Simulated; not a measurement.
Results of PBE (PAW) for zinc-blende NaI (model structure).

Numerical settings: plane-wave cutoff 500 eV, 8×8×8 k mesh, gaussian smearing 0.02 eV, scalar-relativistic PAW data made under PBE.

Cell (relaxed at this level):

```
CELL_PARAMETERS angstrom
      0.00000     3.58124     3.58124
      3.58124     0.00000     3.58124
      3.58124     3.58124     0.00000
ATOMIC_POSITIONS crystal
  Na 0.00000 0.00000 0.00000
  I  0.25000 0.25000 0.25000
```

Q: Predict the band gap.

A: 
- band gap = 3.77 eV (on the SCF k mesh)

Note: the relaxation could raise the start's symmetry but not lower it, so the cell can be a saddle point.

Spin–orbit coupling is not included; with these elements it can move the gap by several tenths of an eV or more.

Computed values are for the static lattice.

A model structure was made by putting elements into a prototype or built by hand; it is no filed structure, need not be a known phase, and can be a saddle point held by its symmetry.
